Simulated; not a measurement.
# Migration barriers: Ir vacancy in ZrIr3 (Pm-3m), neutral cell

Consider Ir vacancy in ZrIr3 (Pm-3m), neutral cell. Method: PBE, PAW (plane waves to 420 eV).

Cell of 32 host sites held at the relaxed PBE lattice; a 2×2×2 k-point mesh shifted by half a step; Fermi-Dirac width 0.10 eV, spin-restricted; finite-size errors left in. No zero-point or tunnelling terms. Spin-orbit coupling is left out. Forms of the defect that were not tried may lie lower.

Barriers: single points on a 4×4×4 k-point mesh shifted by half a step at the bands' geometries (they differ from the bands' own by up to 0.24 eV, and are uncertain by about as much).

| Route | Start site over the lowest site run (eV) | Hop (Å) | Forward barrier (eV) | Backward barrier (eV) | Neighbours at the start | Neighbours at the saddle | Saddle order | Forward, on the band's own sampling (eV) |
|---|---|---|---|---|---|---|---|---|
| a nearby Ir atom hops onto the vacant site | 0.00 | 2.83 | 1.93 | 1.93 | Ir at 2.78, 3 Ir at 2.79, 2 Ir at 2.83, Ir at 2.85; 4 Zr at 2.80 Å | 2 Ir at 2.48, 2 Ir at 2.76; 2 Zr at 2.75 Å | first order | 1.68 |

Paths come from CI-NEB runs.   A further band (Zr moves across to the other sublattice, leaving an antisite beside a new vacancy, 2.09 Å) gave 2.45 eV forward on its own sampling, 2.45 eV above the lowest site run, but one of its ends is hardly a minimum (the way back has under 0.02 eV), so it is not taken as a result.
